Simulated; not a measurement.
**A self-consistent single point of LuPd3 (Pm-3m, 4 atoms in the cell) with the unnamed code**

Method of the run: LDA (PW92), PAW files made with PBE (plane waves; the unnamed code).

The input file:

Unnamed-code input:
```yaml
# LuPd3
crystal:
  lattice:
    - [4.043530, 0.000000, 0.000000]
    - [0.000000, 4.043530, 0.000000]
    - [0.000000, 0.000000, 4.043530]
  atoms:
    - { symbol: Lu, position_ang: [0.000000, 0.000000, 0.000000] }
    - { symbol: Pd, position_ang: [2.021765, 0.000000, 2.021765] }
    - { symbol: Pd, position_ang: [0.000000, 2.021765, 2.021765] }
    - { symbol: Pd, position_ang: [2.021765, 2.021765, 0.000000] }
kpoints:
  mp_grid: { grid: [11, 11, 11] }
hamiltonian:
  xc: lda
  pseudopotentials: { paw: { folder: ./paw }, kind: paw }
scf:
  occupations: { method: gaussian, width: 0.1 eV }
output:
  forces: true
  eigenvalues: true
  stress: true
```

The program printed (abridged):

```
WARN basis.ecutwfc = 420 eV, the default
WARN dft: RAYON_NUM_THREADS=1 ignored (pool sized by the plan → 1); use --threads N
Pseudopotentials: kind: paw
Pseudopotential: Lu, paw, valence charge 25
Pseudopotential: Pd, paw, valence charge 18
Crystal: 4 atoms, lattice volume = 66.112 Å³
Basis set: ecut = 420 eV, 1309 PW (Γ)
Bands: 48, of which v1, the nominal top of the filled ones, is band 40 counted from 1 (39 counted from 0)
Symmetry: 48 space group operations
Space group: Pm-3m (ITA 221), of the structure as read, at distance tolerance 4.0e-5 Å
k-points: 56 of 1331
PAW frozen core: Lu, regenerated for the run's functional, and the local potential with it
PAW frozen core: Pd, regenerated for the run's functional, and the local potential with it
Initial density: superposition of atomic densities (chi_scale 0.1, normalization cell, long waves kept (reshape's long-wave potential 0.00 eV rms))
Initial wavefunctions: pseudopotential atomic-orbital guess
Eigensolver: davidson
Functional: x = slater, c = lda
SCF iter   1: F=—  HF=-35059.634421 eV  |F-HF|=—  |Δ(HF+E_count)|=         —  Δρ=4.51e-1  dr2=2.50e2  ethr=3.10e-3  ⟨swp⟩=7.1  Hψ=11331  notcnv=0
all-band conjugate gradients solve this SCF's bands
preconditioner: auto → Kerker (q_TF=auto, 2.810 Å⁻¹)
SCF iter   2: F=—  HF=-35037.557037 eV  |F-HF|=—  |Δ(HF+E_count)|=    2.21e1  Δρ=1.78e-1  dr2=4.32e1  ethr=3.10e-3  ⟨swp⟩=4.5  Hψ=7950  notcnv=0  defer=100
SCF iter   3: F=—  HF=-35033.530186 eV  |F-HF|=—  |Δ(HF+E_count)|=    4.03e0  Δρ=6.48e-2  dr2=6.57e0  ethr=3.10e-3  ⟨swp⟩=3.3  Hψ=7146  notcnv=0  defer=103
SCF iter   4: F=—  HF=-35031.677376 eV  |F-HF|=—  |Δ(HF+E_count)|=    1.85e0  Δρ=4.15e-2  dr2=2.64e0  ethr=3.10e-3  ⟨swp⟩=4.2  Hψ=7641  notcnv=0  defer=108
SCF iter   5: F=—  HF=-35030.993537 eV  |F-HF|=—  |Δ(HF+E_count)|=   6.84e-1  Δρ=1.56e-2  dr2=6.38e-2  ethr=3.10e-3  ⟨swp⟩=4.3  Hψ=5867  notcnv=0  defer=108
SCF iter   6: F=—  HF=-35031.003237 eV  |F-HF|=—  |Δ(HF+E_count)|=   9.70e-3  Δρ=4.87e-3  dr2=2.72e-2  ethr=8.07e-5  ⟨swp⟩=3.5  Hψ=7425  notcnv=0  defer=110
SCF iter   7: F=—  HF=-35030.984456 eV  |F-HF|=—  |Δ(HF+E_count)|=   1.88e-2  Δρ=2.08e-3  dr2=4.87e-3  ethr=3.45e-5  ⟨swp⟩=2.4  Hψ=5122  notcnv=0  defer=106
SCF iter   8: F=—  HF=-35030.982686 eV  |F-HF|=—  |Δ(HF+E_count)|=   1.77e-3  Δρ=8.60e-4  dr2=9.64e-4  ethr=6.17e-6  ⟨swp⟩=2.2  Hψ=4450  notcnv=0  defer=106
SCF iter   9: F=—  HF=-35030.982458 eV  |F-HF|=—  |Δ(HF+E_count)|=   2.28e-4  Δρ=3.81e-4  dr2=2.59e-4  ethr=1.22e-6  ⟨swp⟩=2.0  Hψ=3930  notcnv=0  defer=106
SCF iter  10: F=—  HF=-35030.982378 eV  |F-HF|=—  |Δ(HF+E_count)|=   7.98e-5  Δρ=7.14e-5  dr2=2.24e-6  ethr=3.28e-7  ⟨swp⟩=2.0  Hψ=4281  notcnv=0  defer=106
SCF iter  11: F=—  HF=-35030.982380 eV  |F-HF|=—  |Δ(HF+E_count)|=   2.51e-6  Δρ=1.26e-5  dr2=1.72e-7  ethr=2.83e-9  ⟨swp⟩=2.9  Hψ=5650  notcnv=0  defer=106
SCF iter  12: F=-35030.982380 eV  HF=-35030.982380 eV  |F-HF|=1.64e-8  |Δ(HF+E_count)|=   1.82e-7  Δρ=5.86e-6  dr2=2.38e-8  ethr=1.27e-10  ⟨swp⟩=15.8  Hψ=19163  notcnv=0
SCF 1 converged in 12 iterations: F = -35030.982380 eV  dr2 = 2.38e-8
SCF converged after 12 iterations
Free energy (F): -35030.982380 eV
Harris-Foulkes:  -35030.982380 eV  (|F-HF|=1.64e-8)
Internal energy: -35030.969071 eV  (E = F + TS)
E sigma→0 (E₀):  -35030.975726 eV
Entropy (-TS):   -0.013309 eV (-3.327 meV/atom)
Fermi energy:    18.697718 eV
--- Per-component energies (eV) ---
  E_band       = -319.237847
  E_kinetic    = 1770.905384
  E_local      = -11662.591555  (includes V_loc(G=0)·N_el)
  E_nonlocal   = 1818.895927
  E_hartree    = 4776.244108
  E_xc         = -622.314366
  E_vxc        = -781.021066  (∫ρ·V_xc dr)
  E_paw        = -18231.501628  (= ΣΔE_a)
  E_vpaw       = -1017.909518  (= ΣTr[D̂ρ^β])
  E_aug_tail   = 0.000562  (compensation charges beyond the density's cutoff)
  E_ewald      = -12884.967975
  E_core_change = 4.360472  (= ΣΔE_core)
  E_smearing   = -0.013309  (= −TS)
  E_closure    = -0.000000  (closes the sum)
  Σ components = -35030.982380   (vs F -35030.982380, Δ=0.00e0)
--- Forces (eV/Å), atoms counted from 1 ---
  atom   1  Lu     0.00000000    -0.00000000     0.00000000
   [... zero for the other atoms too ...]
  max |Σ_I F_I| component: 9.19e-29 eV/Å
--- Stress (GPa, compression-positive) ---
       -8.051619       0.000000       0.000000
        0.000000      -8.051619      -0.000000
        0.000000       0.000000      -8.051619
  P = ⅓ Tr σ = -8.0516 GPa (-80.516 kbar)
  The stress holds the Pulay correction. Without it, at fixed plane waves, as pw.x and ABINIT print it: P = -8.0945 GPa
--- Band table (eV; the first three rows and the last of 56) ---
  k-point 0: bands = ["-65.0364", "-65.0038", "-65.0038", "-36.4415", "-30.9091", "-30.9091", "-30.9091", "-30.8345", "-30.8345", "-30.8345", "-30.6725", "-30.6725", "-30.6725", "-7.1557", "-7.1557", "-7.1557", "11.8978", "13.9610", "13.9610", [...]
  k-point 1: bands = ["-65.0358", "-65.0044", "-65.0038", "-36.4416", "-30.9071", "-30.9071", "-30.9060", "-30.8351", "-30.8351", "-30.8347", "-30.6756", "-30.6739", "-30.6739", "-7.1626", "-7.1565", "-7.1565", "12.0027", "14.0057", "14.0265", [...]
  k-point 2: bands = ["-65.0341", "-65.0061", "-65.0038", "-36.4418", "-30.9015", "-30.9015", "-30.8973", "-30.8369", "-30.8369", "-30.8351", "-30.6843", "-30.6776", "-30.6776", "-7.1808", "-7.1586", "-7.1586", "12.3097", "14.1212", "14.2129", [...]
  k-point 55: bands = ["-65.0150", "-65.0144", "-65.0144", "-36.4389", "-30.9301", "-30.9299", "-30.9299", "-30.8738", "-30.7711", "-30.7711", "-30.7706", "-30.6428", "-30.6428", "-7.2017", "-7.2001", "-7.2001", "14.0252", "14.1086", "14.1438", [...]
```

The run converged in 12 iterations.

The starting cell comes from a database of computed structures (which also holds hypothetical and non-ambient phases and stackings), without a prior relaxation at this level. Spin-orbit coupling is off. Spin polarisation is off. With a pressure of about -8 GPa the cell is away from its equilibrium volume at this level. The unnamed code's pressure includes its estimate of the finite-basis (Pulay) stress.
